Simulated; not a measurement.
ZnSe (F-43m), the program with r2SCAN with spin-orbit coupling, rigid bands. Band gap 1.82 eV, N_c = 1.25e18 cm⁻³ and N_v = 2.56e19 cm⁻³ at 300 K, conductivity masses of 0.135 mₑ (electrons) and 0.667 mₑ (holes). Take k_BT = 0.02585 eV.

Find the intrinsic carrier density and the intrinsic Fermi level.

n_i = √(N_c N_v) exp(−E_g/2k_BT) = 5.66e18 × exp(−35.20) = 2.9e3 cm⁻³. The level lies (k_BT/2) ln(N_v/N_c) = 39 meV from mid-gap (positive towards the conduction band). Each 0.1 eV added to the gap lowers n_i by a factor of 6.9.

A film of it is 8 nm thick. Estimate the confinement energies in an infinite well.

ħ²π²/(2m t²) = 0.376 eV·nm²/(m/mₑ × t²) gives 43.5 meV for electrons and 8.81 meV for holes, so the gap would widen to about 1.87 eV. Finite barriers and nonparabolic bands lower this, and with several valleys or bands the heaviest mass along the normal sets the lowest level, not this average.

What thermal injection velocity √(2k_BT/πm) limits a ballistic channel?

1.46e7 cm/s for electrons and 6.59e6 cm/s for holes, a ratio of √(m_h/m_e) = 2.22, for dilute carriers.

Rigid bands with the computed gap; masses take one relaxation time for all states. Geometry: cell and atoms relaxed with PBEsol.
